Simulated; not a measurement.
A periodic model of amorphous Ta16O40Cu: The frame is taken from the quench, at a set temperature of 300 K (mean kinetic temperature of the stretch 312 K), run with the CHGNet potential and a short-range wall. O atoms were pushed apart under 1.9 Å during the dynamics, to hinder bonds among them. The volume is set by the preparation, not predicted. It is a model cell: composition and starting density were chosen by hand, and all elements were melted together. The stretch lasted under a few ps.

```
CuTa16O40
1.0
    9.29967     0.00000     0.00000
    0.00000     9.29967     0.00000
    0.00000     0.00000     9.29967
Ta O Cu
16 40 1
Direct
  0.73785   0.22158   0.03150
  0.36684   0.78665   0.70282
  0.96241   0.51518   0.89054
  0.10617   0.01538   0.28637
  0.03324   0.68281   0.46881
  0.73384   0.74504   0.26216
  0.52235   0.40473   0.21113
  0.21102   0.47266   0.67812
  0.58353   0.53857   0.82541
  0.21785   0.14409   0.75351
  0.97063   0.39591   0.27166
  0.47449   0.96632   0.37615
  0.96628   0.90631   0.96646
  0.47028   0.02886   0.00019
  0.68053   0.28605   0.52040
  0.89177   0.98841   0.60230
  0.39058   0.86820   0.89906
  0.92501   0.01205   0.38109
  0.54060   0.14303   0.44114
  0.82210   0.80881   0.09968
  0.62243   0.08359   0.89338
  0.60353   0.60512   0.19265
  0.03024   0.71856   0.90398
  0.76987   0.58840   0.88244
  0.50216   0.91559   0.17525
  0.77069   0.34023   0.20690
  0.85660   0.33563   0.91507
  0.32757   0.42871   0.19908
  0.32518   0.98960   0.67552
  0.54453   0.19107   0.14357
  0.88920   0.77818   0.57923
  0.34673   0.17037   0.92483
  0.56761   0.41620   0.41114
  0.67158   0.87683   0.39705
  0.11059   0.49475   0.43569
  0.03372   0.47865   0.09034
  0.13998   0.36074   0.84636
  0.30118   0.29856   0.61547
  0.86009   0.06546   0.06863
  0.41330   0.82480   0.50726
  0.12154   0.81393   0.35490
  0.28644   0.05447   0.37064
  0.36219   0.56015   0.79624
  0.09967   0.05913   0.88611
  0.08608   0.23091   0.23681
  0.05983   0.09155   0.61862
  0.01021   0.53243   0.68523
  0.20813   0.68182   0.61066
  0.63512   0.40004   0.68978
  0.11854   0.91751   0.10985
  0.73228   0.10489   0.61514
  0.86613   0.34305   0.45332
  0.86664   0.94376   0.79987
  0.56414   0.71357   0.71013
  0.55740   0.42208   0.99407
  0.90136   0.61661   0.31537
  0.23292   0.36495   0.03300
```

Calculation: PBE, scalar-relativistic without spin-orbit coupling (plane waves to 420 eV, PAW). Sampling: the zone centre alone; Fermi-Dirac width 0.02 eV; collinear spin, started from a total moment of 1 μB (at the end a net moment of 1.0 μB). One k-point is coarse where levels lie close to the Fermi energy, as here: forces can move by some tenths of an eV/Å on a denser mesh.

Q: What static pressure (without the ions' kinetic part) does the frame have on this sampling and cutoff?

A: 3.97 GPa

Q: Give the forces on the atoms.

A: 
| atom | Fx | Fy | Fz |
|---|---|---|---|
| Ta1 | 0.68 | -1.23 | -0.48 |
| Ta2 | 1.75 | 0.00 | 0.45 |
| Ta3 | 0.07 | 1.07 | 0.45 |
| Ta4 | -1.15 | 1.41 | -0.33 |
| Ta5 | 0.86 | -0.81 | 1.23 |
| Ta6 | 0.28 | -2.36 | -1.39 |
| Ta7 | -1.64 | 0.15 | -1.26 |
| Ta8 | 0.68 | -1.24 | -1.12 |
| Ta9 | 0.27 | -0.65 | -0.92 |
| Ta10 | 0.63 | -0.39 | -0.50 |
| Ta11 | 1.38 | -0.49 | 0.75 |
| Ta12 | 0.06 | 0.60 | 0.35 |
| Ta13 | 0.93 | -0.34 | 0.89 |
| Ta14 | -1.41 | -0.44 | -0.58 |
| Ta15 | 0.50 | 0.32 | 0.36 |
| Ta16 | -0.48 | -0.32 | -1.46 |
| O17 | 0.29 | -0.48 | 0.27 |
| O18 | 0.30 | -0.23 | 0.20 |
| O19 | 0.72 | 0.35 | 0.02 |
| O20 | -0.12 | -0.05 | -0.10 |
| O21 | 1.72 | 0.67 | 0.32 |
| O22 | 0.32 | 0.95 | 0.96 |
| O23 | -0.05 | -0.44 | 0.35 |
| O24 | 0.34 | 0.77 | 0.09 |
| O25 | -0.11 | -0.50 | 0.86 |
| O26 | 0.53 | -0.09 | -0.96 |
| O27 | -0.50 | -1.06 | -0.12 |
| O28 | 1.67 | -0.17 | 0.25 |
| O29 | -0.70 | 1.20 | 0.72 |
| O30 | 0.16 | 0.84 | 0.34 |
| O31 | 0.51 | 0.04 | -0.69 |
| O32 | -0.19 | 0.29 | 0.18 |
| O33 | -0.15 | 0.25 | 0.06 |
| O34 | -0.03 | -0.02 | 0.20 |
| O35 | 0.16 | -1.43 | -0.67 |
| O36 | -0.96 | 0.42 | -0.20 |
| O37 | -0.01 | 0.67 | -0.90 |
| O38 | -1.03 | 0.81 | 0.73 |
| O39 | -0.80 | 1.94 | 0.18 |
| O40 | 0.75 | -0.30 | -1.49 |
| O41 | 0.55 | -0.49 | 0.75 |
| O42 | -0.36 | -0.35 | -0.71 |
| O43 | -0.38 | 0.06 | -0.21 |
| O44 | -0.97 | -0.86 | 0.39 |
| O45 | -0.92 | -0.33 | 0.65 |
| O46 | 0.21 | 0.62 | 0.00 |
| O47 | -1.00 | -0.70 | 0.56 |
| O48 | 0.00 | 0.57 | 0.18 |
| O49 | 0.01 | -0.44 | -0.21 |
| O50 | 0.69 | 0.80 | 1.07 |
| O51 | -0.19 | 1.05 | 0.00 |
| O52 | -1.50 | -0.78 | 1.08 |
| O53 | -0.80 | 0.02 | -1.09 |
| O54 | -0.47 | 0.20 | 0.69 |
| O55 | 0.43 | 0.08 | -0.61 |
| O56 | -1.91 | 0.87 | 0.03 |
| Cu57 | 0.39 | -0.05 | 0.40 |
(forces in eV/Å)
